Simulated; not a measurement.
**A computed series for Ca(OH)2: pressure series**

Consider Ca(OH)2 (space group P-3m1, No. 164; layered).

Ca(OH)$_{2}$ is taken in the trigonal space group P-3m1 (No. 164), Pearson symbol hP5. Cell: a = b = 3.561 Å, c = 4.768 Å, α = β = 90.00°, γ = 120.00°. Ca on 1a is surrounded by 6 O at 2.350 Å (octahedral). H on 2d is coordinated by 1 O at 0.975 Å. O on 2d is surrounded by 1 H at 0.975 Å and 3 Ca at 2.350 Å (tetrahedral). (Neighbours: up to the widest gap in distance over summed covalent radii, below 1.35, at either atom; cation-cation and far metal-metal contacts left out.)

Cell and atoms are relaxed at each pressure.

Computed with PBEsol (plane waves to 420 eV, PAW, no spin-orbit coupling).

Computed cases, in order: pressure −2 GPa; pressure −1 GPa; 0 GPa (base); pressure 3 GPa; pressure 7 GPa; pressure 15 GPa; pressure 30 GPa; pressure 50 GPa; pressure 75 GPa; pressure 100 GPa.

Problem. Between which two neighbouring cases does the gap turn between direct and indirect?

Solution. Between pressure 15 GPa (5.12 eV, direct at Γ) and pressure 30 GPa (4.92 eV, indirect, K → M). The whole series: pressure −2 GPa: 3.86 eV, direct at Γ; pressure −1 GPa: 4.07 eV, direct at Γ; 0 GPa (base): 4.19 eV, direct at Γ; pressure 3 GPa: 4.46 eV, direct at Γ; pressure 7 GPa: 4.72 eV, direct at Γ; pressure 15 GPa: 5.12 eV, direct at Γ; pressure 30 GPa: 4.92 eV, indirect, K → M; pressure 50 GPa: 4.47 eV, indirect, K → M; pressure 75 GPa: 4.04 eV, indirect, K → M; pressure 100 GPa: 3.75 eV, indirect, L → M.

Load acts through the strain it causes; cell and atoms are relaxed under it. Stability against distortions was not tested. Competing high-pressure phases were not computed. No dispersion term is included in the PBEsol runs.

The program is a quantum-chemistry and plane-wave code.
